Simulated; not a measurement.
Here is the system:

```
CdO
1.0
    0.00000     2.38385     2.38385
    2.38385     0.00000     2.38385
    2.38385     2.38385     0.00000
Cd O
1 1
Direct
  0.00000   0.00000   0.00000
  0.50000   0.50000   0.50000
```

Level of theory: PBE, rigid bands (plane waves, PAW, scalar-relativistic). Condition of this run: functional PBE, cell relaxed with it. How the cell was made: cell and atoms relaxed with PBE.

### Question
Is this a good metal at this level?

### Answer
No. The valence and conduction bands overlap by about 0.5 eV, and few carriers conduct, as in a semimetal. N(E_F) = 0.097 states/eV a cell at 300 K and the Drude plasma energy along the best axis is 0.89 eV, against 9 to 13 eV for Cu, Ag and Al at such levels.

The overlap is an error of PBE, which underestimates gaps: real CdO is a semiconductor with an indirect gap.
